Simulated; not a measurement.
**wurtzite GaN: the defect Y on the Ga site**

Level of theory: PBE, PAW (plane waves to 420 eV). Cell: 96 sites, 3×2×2 repeats of a cell of 8 atoms; final energies on a 2×2×2 shifted mesh. Site at the start: the Ga site. Charged cells carry a point-charge image correction with potential alignment at far atoms. Dielectric constants: PBE linear response of the host. Host gap at this level: 1.71 eV. Finite-size and sampling errors can reach tenths of an eV here. PBE underestimates the host's gap, which shifts levels and can delocalise carriers. Spin–orbit coupling is left out. Each state is the lowest found from its start.

Formation energies E_f are given with the Fermi level at the valence-band maximum. Chemical conditions: Ga-rich (Δμ(Ga) = 0.00 eV, Δμ(Y) = -2.52 eV, bounded by YN (Fm-3m); only phases computed here count, gases as isolated molecules at 0 K); N-rich (Δμ(Ga) = -0.88 eV, Δμ(Y) = -3.40 eV, bounded by YN (Fm-3m); only phases computed here count, gases as isolated molecules at 0 K). Reference phases: Ga: alpha gallium, Y: hcp Y.

Charges with a result: +1, 0, −1. Others weren't obtained, and one of them could lie lower, also by skipping a charge.

| charge | moment (μB) | largest move off a lattice site (Å) | image correction with alignment (eV) | E_f, Ga-rich (eV) | E_f, N-rich (eV) |
|---|---|---|---|---|---|
| +1* | quenched | 0.25 | – | – | – |
| 0 | not spin-polarised | 0.25 | 0.00 | 1.53 | 1.53 |
| −1* | quenched | 0.25 | – | – | – |

* At this level the carrier isn't localised at the defect: at charge +1 holes occupy the valence band; at charge −1 electrons occupy the conduction band. Such a state is shallow or no state of the defect, and this cell gives it no level.

Starting moments that weren't kept: charge +1 began with 1 μB and ended with 0.0; charge −1 began with 1 μB and ended with 0.0.

Flagged in the runs: a host whose relaxation on this sampling wasn't shown to rest, a strain field that reaches the edge of the cell.
